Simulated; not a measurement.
Ga2S3, response to strain and stress

Base system: Ga2S3 (space group P-3m1, No. 164; a = 3.5372 Å, c = 9.2264 Å). Axes: x lies along a and z along c of the hexagonal cell.

Atoms relax in every strained cell; under biaxial strain the out-of-plane vector relaxes, under stress the whole cell.

Calculations: plane-wave PAW DFT at the r2SCAN level (unnamed code 500 eV), no spin-orbit coupling.

```tsv
change	space group	band gap	smallest direct gap	pressure	width of the top valence band
base	P-3m1 (No. 164)	0.71 eV	1.09 eV	0.00 GPa	0.97 eV
biaxial strain −4.75 %, plane normal [001]	P-3m1 (No. 164)	0.40 eV	0.99 eV	7.59 GPa	1.61 eV
biaxial strain −1.46 %, plane normal [001]	P-3m1 (No. 164)	0.65 eV	1.07 eV	2.05 GPa	1.14 eV
biaxial strain +4.00 %, plane normal [001]	P-3m1 (No. 164)	0.44 eV	1.02 eV	-4.54 GPa	0.95 eV
biaxial strain +4.08 %, plane normal [001]	P-3m1 (No. 164)	0.44 eV	1.01 eV	-4.61 GPa	0.95 eV
isotropic strain −0.99 %	P-3m1 (No. 164)	0.65 eV	1.06 eV	1.54 GPa	1.09 eV
isotropic strain −0.92 %	P-3m1 (No. 164)	0.65 eV	1.06 eV	1.43 GPa	1.08 eV
uniaxial strain ε_xx = −0.77 %	C2/m (No. 12)	0.67 eV	1.08 eV	0.55 GPa	–
tensor shear ε_yz = +0.63 %	C2/m (No. 12)	0.70 eV	1.09 eV	0.00 GPa	–
```

No symmetry-breaking start was tried, so stability is untested. The cell may lie outside the range where this phase exists. The base is a generated model structure; Ga2S3 need not exist in this form.
